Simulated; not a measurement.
ZnSe under load (space group I-4m2), r2SCAN with spin-orbit coupling, rigid bands. Condition of this run: biaxial stress in (001) of -0.8 GPa (compression positive) (the target of the relaxation). Band gap 1.75 eV, N_c = 1.20e18 cm⁻³ and N_v = 1.19e19 cm⁻³ at 300 K, conductivity masses along z (a = (0.00, 2.85, 2.78) Å; b = (2.85, 0.00, 2.78) Å; c = (2.85, 2.85, 0.00) Å) of 0.134 mₑ (electrons) and 0.536 mₑ (holes). Take k_BT = 0.02585 eV.

Find the intrinsic carrier density and the intrinsic Fermi level.

n_i = √(N_c N_v) exp(−E_g/2k_BT) = 3.78e18 × exp(−33.85), which with the unrounded gap of 1.753 eV comes to 7.1e3 cm⁻³. The level lies (k_BT/2) ln(N_v/N_c) = 30 meV from mid-gap (positive towards the conduction band). Each 0.1 eV added to the gap lowers n_i by a factor of 6.9.

What built-in voltage has an abrupt junction with N_A = 1e16 and N_D = 1e17 cm⁻³, all dopants ionised?

V_bi = E_g/e − (k_BT/e) ln(N_c N_v/(N_A N_D)) = 1.75 − 0.02585 × 9.57 = 1.50 V, for the computed gap.

What thermal injection velocity √(2k_BT/πm) limits a ballistic channel along the direction named?

1.47e7 cm/s for electrons and 7.35e6 cm/s for holes, a ratio of √(m_h/m_e) = 2.00, for dilute carriers.

Rigid bands with the computed gap; masses take one relaxation time for all states. Geometry: cell and atoms relaxed with PBEsol.
